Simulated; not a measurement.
Surface: C(100) 2x1 dimer surface, 2 rows of 3 dimers, 6 layers, bottom layer H-capped and fixed, every top atom capped by H; cell 10.1 x 7.5 Å; H removed to leave two bare sites on neighbouring dimers; about 4 Å thick over the host's atoms, 24 atoms held. Calculation: PBE-D3(BJ) (plane waves to 420 eV, PAW). Sampling: 1x2x1 k points. Some slab states were started with spin and the others were run without it. Slab thickness, cell and mesh are as stated and are not converged limits. No zero-point or entropy terms are included. Each state was relaxed from one prepared geometry.

One H2 a cell is brought to C(100)-2x1:H with two bare sites on neighbouring dimers. Relaxed result near the molecule:

| atom | x (Å) | y (Å) | z (Å) |
|---|---|---|---|
| C(1) | 2.709 | 0.629 | 6.357 |
| H(14) | 3.135 | 0.628 | 7.371 |
| C(17) | 2.709 | 3.144 | 6.357 |
| H(30) | 3.135 | 3.144 | 7.371 |
| C(48) | 6.094 | 0.629 | 6.357 |
| C(49) | 7.739 | 0.629 | 6.357 |
| C(50) | 5.736 | 1.886 | 5.541 |
| H(62) | 8.165 | 0.629 | 7.371 |
| C(63) | 6.094 | 3.144 | 6.357 |
| C(64) | 7.739 | 3.144 | 6.357 |
| C(65) | 5.736 | 4.401 | 5.541 |
| H(77) | 8.165 | 3.144 | 7.371 |
| C(78) | 6.094 | 5.659 | 6.357 |
| C(80) | 5.736 | -0.629 | 5.541 |
| H(93) | 5.669 | -1.886 | 7.371 |
| H(a0) | 5.668 | 0.629 | 7.371 |
| H(a1) | 5.668 | 3.144 | 7.371 |

Question: What is the energy change on arrival against the free H2 and the slab before, and how much of it is dispersion?

Answer: -4.68 eV (negative: bound); the D3 term gives -0.12 eV of it. Bonds to the surface: C(48)-H(a0) 1.10 Å, C(63)-H(a1) 1.10 Å. A bond of the molecule or of the site has already stretched, broken or formed on arrival.
